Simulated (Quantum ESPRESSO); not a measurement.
## A self-consistent single point of SiC (P6_3mc, 12 atoms in the cell) with Quantum ESPRESSO

Level of theory: PBE, PseudoDojo standard norm-conserving (PBE) pseudopotentials (plane waves; Quantum ESPRESSO).

Input:

```fortran
&CONTROL
    calculation = 'scf',
    prefix = 'SiC',
    outdir = './out',
    pseudo_dir = './',
    tprnfor = .true.,
    tstress = .true.,
/
&SYSTEM
    ibrav = 0,
    nat = 12,
    ntyp = 2,
    ecutwfc = 85,
    occupations = 'smearing',
    smearing = 'fd',
    degauss = 0.0036749,
/
&ELECTRONS
    conv_thr = 1.0d-10,
    mixing_beta = 0.3,
/
ATOMIC_SPECIES
Si    28.0850  Si.upf
C     12.0110  C.upf
ATOMIC_POSITIONS {alat}
Si    0.000000000    0.577350269    4.087781345
Si    0.500000000    0.288675135    1.634101622
Si    0.500000000    0.288675135    3.270755071
Si    0.000000000    0.577350269    0.817075348
Si    0.000000000    0.000000000    2.452354736
Si    0.000000000    0.000000000    4.906034459
C     0.000000000    0.000000000    4.290847879
C     0.000000000    0.000000000    1.837168156
C     0.000000000    0.577350269    3.474410488
C     0.500000000    0.288675135    1.020730765
C     0.500000000    0.288675135    2.657433287
C     0.000000000    0.577350269    0.203753564
K_POINTS {automatic}
6 6 2  0 0 0
CELL_PARAMETERS {bohr}
   5.813969105     0.000000000     0.000000000
  -2.906984552     5.035044941     0.000000000
   0.000000000     0.000000000    28.531236208
```

Log, with long lists cut:

```
     Message from routine setup:
     using ibrav=0 with symmetry is DISCOURAGED, use correct ibrav instead
     G-vector sticks info
     --------------------
     sticks:   dense  smooth     PW     G-vecs:    dense   smooth      PW
     Sum         793     793    235                88259    88259   13885

     bravais-lattice index     =            0
     lattice parameter (alat)  =       5.8140  a.u.
     unit-cell volume          =     835.2119 (a.u.)^3
     number of atoms/cell      =           12
     number of atomic types    =            2
     number of electrons       =        48.00
     number of Kohn-Sham states=           29
     kinetic-energy cutoff     =      85.0000  Ry
     charge density cutoff     =     340.0000  Ry
     scf convergence threshold =      1.0E-10
     mixing beta               =       0.3000
     number of iterations used =            8  plain     mixing
     Exchange-correlation= PBE
                           (   1   4   3   4   0   0   0)

     crystal axes: (cart. coord. in units of alat)
               a(1) = (   1.000000   0.000000   0.000000 )
               a(2) = (  -0.500000   0.866025   0.000000 )
               a(3) = (   0.000000   0.000000   4.907359 )

     reciprocal axes: (cart. coord. in units 2 pi/alat)
               b(1) = (  1.000000  0.577350 -0.000000 )
               b(2) = (  0.000000  1.154701  0.000000 )
               b(3) = (  0.000000 -0.000000  0.203776 )

     ./Si.upf
     Pseudo is Norm-conserving + core correction, Zval =  4.0
     Using radial grid of 1510 points,  6 beta functions with:

     ./C.upf
     Pseudo is Norm-conserving + core correction, Zval =  4.0
     Using radial grid of 1248 points,  4 beta functions with:

     atomic species   valence    mass     pseudopotential
     Si                4.00    28.08500     Si( 1.00)
     C                 4.00    12.01100     C ( 1.00)

     12 Sym. Ops. (no inversion) found ( 6 have fractional translation)

   Cartesian axes

     site n.     atom                  positions (alat units)
         1        Si     tau(   1) = (   0.0000000   0.5773503   4.0877813  )
         2        Si     tau(   2) = (   0.5000000   0.2886751   1.6341016  )
         3        Si     tau(   3) = (   0.5000000   0.2886751   3.2707551  )
         4        Si     tau(   4) = (   0.0000000   0.5773503   0.8170753  )
         5        Si     tau(   5) = (   0.0000000   0.0000000   2.4523547  )
         6        Si     tau(   6) = (   0.0000000   0.0000000   4.9060345  )
         7        C      tau(   7) = (   0.0000000   0.0000000   4.2908479  )
         8        C      tau(   8) = (   0.0000000   0.0000000   1.8371682  )
         9        C      tau(   9) = (   0.0000000   0.5773503   3.4744105  )
        10        C      tau(  10) = (   0.5000000   0.2886751   1.0207308  )
        11        C      tau(  11) = (   0.5000000   0.2886751   2.6574333  )
        12        C      tau(  12) = (   0.0000000   0.5773503   0.2037536  )

     number of k points=    14  Fermi-Dirac smearing, width (Ry)=  0.0037
                       cart. coord. in units 2pi/alat
        k(    1) = (   0.0000000   0.0000000   0.0000000), wk =   0.0277778
        k(    2) = (   0.0000000   0.0000000  -0.1018878), wk =   0.0277778
        k(    3) = (   0.0000000   0.1924501   0.0000000), wk =   0.1666667
   [... 11 lines left out ...]

     Dense  grid:    88259 G-vectors     FFT dimensions: (  36,  36, 180)

     Initial potential from superposition of free atoms

     starting charge      47.9961, renormalised to      48.0000

     Self-consistent Calculation

     iteration #  1     ecut=    85.00 Ry     beta= 0.30
     Davidson diagonalization with overlap
     ethr =  1.00E-02,  avg # of iterations =  3.0

     total energy              =    -123.07814527 Ry
     estimated scf accuracy    <       2.54755723 Ry

     iteration #  2     ecut=    85.00 Ry     beta= 0.30
     Davidson diagonalization with overlap
     ethr =  5.31E-03,  avg # of iterations =  1.4

     total energy              =    -123.12311499 Ry
     estimated scf accuracy    <       0.38469507 Ry

     iteration #  3     ecut=    85.00 Ry     beta= 0.30
     Davidson diagonalization with overlap
     ethr =  8.01E-04,  avg # of iterations =  3.6

     total energy              =    -123.23348842 Ry
     estimated scf accuracy    <       0.03965525 Ry

   [... 8 blocks of this kind left out ...]

     iteration # 12     ecut=    85.00 Ry     beta= 0.30
     Davidson diagonalization with overlap
     ethr =  6.21E-11,  avg # of iterations =  3.4

     total energy              =    -123.23725970 Ry
     estimated scf accuracy    <          1.5E-10 Ry

     iteration # 13     ecut=    85.00 Ry     beta= 0.30
     Davidson diagonalization with overlap
     ethr =  3.18E-13,  avg # of iterations =  6.1

     End of self-consistent calculation

          k = 0.0000 0.0000 0.0000 ( 11129 PWs)   bands (ev):

    -5.9039  -5.3821  -5.3451  -3.8484  -3.8187  -2.3267   0.9713   3.3233
     3.3629   7.1500   7.1778   8.4355   8.4355   8.6223   8.6223   8.7321
     8.7321   9.2007   9.2007   9.2816   9.2816   9.5473   9.5840   9.5840
    14.7874  14.9572  15.3689  15.8797  15.9151

          k = 0.0000 0.0000-0.1019 ( 11112 PWs)   bands (ev):

    -5.7680  -5.7680  -4.7057  -4.7057  -2.8723  -2.8723   1.7368   1.7368
     5.2337   5.2337   8.4946   8.4946   8.4946   8.4946   8.8162   8.8162
     8.9453   8.9453   8.9453   8.9453   9.4881   9.4881   9.4881   9.4881
    14.8541  14.8541  15.6008  15.6008  16.2733

   [... 12 blocks of this kind left out ...]

     the Fermi energy is    10.5716 ev

!    total energy              =    -123.23725970 Ry
     estimated scf accuracy    <          9.7E-11 Ry
     smearing contrib. (-TS)   =      -0.00000000 Ry
     internal energy E=F+TS    =    -123.23725970 Ry

     The total energy is F=E-TS. E is the sum of the following terms:
     one-electron contribution =      33.74222639 Ry
     hartree contribution      =      14.05916966 Ry
     xc contribution           =     -45.38179795 Ry
     ewald contribution        =    -125.65685780 Ry

     convergence has been achieved in  13 iterations

     Forces acting on atoms (cartesian axes, Ry/au):

     atom    1 type  1   force =     0.00000000    0.00000000    0.00016848
     atom    2 type  1   force =     0.00000000   -0.00000000    0.00016848
     atom    3 type  1   force =    -0.00000000   -0.00000000    0.00022383
     atom    4 type  1   force =     0.00000000   -0.00000000    0.00022383
     atom    5 type  1   force =    -0.00000000    0.00000000   -0.00015062
     atom    6 type  1   force =    -0.00000000    0.00000000   -0.00015062
     atom    7 type  2   force =     0.00000000    0.00000000    0.00008334
     atom    8 type  2   force =     0.00000000    0.00000000    0.00008334
     atom    9 type  2   force =    -0.00000000   -0.00000000   -0.00016868
     atom   10 type  2   force =     0.00000000   -0.00000000   -0.00016868
     atom   11 type  2   force =     0.00000000    0.00000000   -0.00015634
     atom   12 type  2   force =    -0.00000000    0.00000000   -0.00015634

     Total force =     0.000567     Total SCF correction =     0.000007

          total   stress  (Ry/bohr**3)                   (kbar)     P=       39.31
   0.00027284  -0.00000000   0.00000000           40.14       -0.00        0.00
  -0.00000000   0.00027284   0.00000000           -0.00       40.14        0.00
   0.00000000   0.00000000   0.00025599            0.00        0.00       37.66

   JOB DONE.
```

The run converged in 13 iterations.

The starting cell comes from a database of computed structures (which also holds hypothetical and non-ambient phases and stackings), without a prior relaxation at this level. With a pressure of about 4 GPa the cell is away from its equilibrium volume at this level.

Cost on one core of a shared machine: roughly 3 min.
